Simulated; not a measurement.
Base system: TaS₂ in the CdI2 type structure (space group P-3m1, No. 164; layered, stacked along the Cartesian z axis).

```xyz
3
Lattice="3.3288 0.0000 0.0000 -1.6644 2.8828 0.0000 0.0000 0.0000 5.7855" Properties=species:S:1:pos:R:3 pbc="T T T"
Ta     0.0000     0.0000     0.0000
S      0.0000     1.9219     1.5448
S      1.6644     0.9609     4.2407
```

Method: DFT with PBE-D3(BJ), PAW potentials and a 420 eV plane-wave cutoff, spin-orbit coupling left out.

For the base:

| Property | Result |
|---|---|
| c/a ratio | 1.738 |
| Density | 7.33 g/cm³ |
| Shortest interatomic distance | 4.660 bohr |

Modification: every S is replaced by Se; the structure is relaxed again.

How does this affect the c/a ratio?

The c/a ratio grows by 0.047 to 1.785.

Estimate the effect on the density.

The density increases by 1.61 g/cm³ (7.33 g/cm³ → 8.94 g/cm³).

What does the calculation give for the shortest interatomic distance after the change?

The shortest interatomic distance grows by 0.2416 bohr (4.660 bohr → 4.901 bohr).

Stability against distortions was not tested. For TaSe2 in this form, whether it has been made was not checked. All final runs are without spin polarisation. An odd electron count without spin: TaSe2 and TaS2.
